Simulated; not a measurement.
# Element substitutions in RbH

Consider RbH in the rock salt structure (space group Fm-3m, No. 225; a = 6.0496 Å).

Each row replaces one element on all its sites; cell and atoms are relaxed.

Level of theory: Kohn–Sham DFT with the PBE functional, run with PAW and 420 eV plane waves, scalar-relativistic without spin-orbit coupling.

Candidates:
(a) H → Sn
(b) H → Na
(c) H → Li

For the base:

| Quantity | Value |
|---|---|
| Lattice parameter a | 6.050 Å |

**Question.** Order them by lattice parameter a, highest first.

**Answer.** (b) H → Na (8.242 Å), (c) H → Li (7.870 Å), (a) H → Sn (7.496 Å)

Whether these cells are dynamically stable was not tested. As relaxed here, RbSn, RbNa and RbLi are hypothetical phases, not in the database extracts checked. All final runs are without spin polarisation. An odd electron count without spin: RbSn.
